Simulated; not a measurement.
BN (P6_3/mmc), PBEsol+D3BJ, rigid bands: N_v = 3.79e20 cm⁻³ at 300 K and a hole conductivity mass of 10.8 mₑ along z (a = (2.50, 0.00, 0.00) Å; b = (-1.25, 2.16, 0.00) Å; c = (0.00, 0.00, 6.45) Å).

For 1e16 holes per cm³ at 300 K, place the Fermi level, estimate the Seebeck coefficient of a parabolic band with constant τ, and give mobility and conductivity for τ = 50 fs.

The level lies k_BT ln(N_v/p) = 0.273 eV above the valence-band maximum. S ≈ +(k_B/e)[ln(N_v/p) + 5/2] = 1124 μV/K, against 1108 μV/K from the full bands (mean over directions). μ = eτ/m = 8.14 cm²/(V·s) and σ = peμ = 0.0130 S/cm. τ is assumed, not computed.

Band transport and this doping are assumed; polarons and phonon drag are left out. Spin-orbit coupling is left out. Geometry: cell and atoms relaxed with PBEsol+D3(BJ).
